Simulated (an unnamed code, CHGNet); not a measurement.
## MoSi₂ (P6₂22, No. 180, 9 atoms in the cell; start mp-8938; a measured phase of this formula has another space group): properties by level of theory

| level (code) | lattice constant a (Å) | lattice parameter c (Å) |
|---|---|---|
| CHGNet 0.3.0 | 4.609 | 6.650 |
| CHGNet-r²SCAN | ___ | 6.573 |
| LDA (unnamed code) | ___ | ___ |

Question: Complete the blanks.

Answer: 
- CHGNet-r²SCAN, lattice constant a (Å): 4.581
- LDA (unnamed code), lattice constant a (Å): 4.551
- LDA (unnamed code), lattice parameter c (Å): 6.532

Caveats: the relaxation could not lower the start's symmetry, so the cell can be a saddle point above a distorted one (CHGNet 0.3.0, CHGNet-r²SCAN, LDA). The unnamed code's density-functional and Hartree–Fock values are scalar-relativistic unless marked +SOC, with PAW data made under PBE.

Computed values are for the static lattice.

A start named mp-… is a Materials Project structure, which need not be a measured phase.
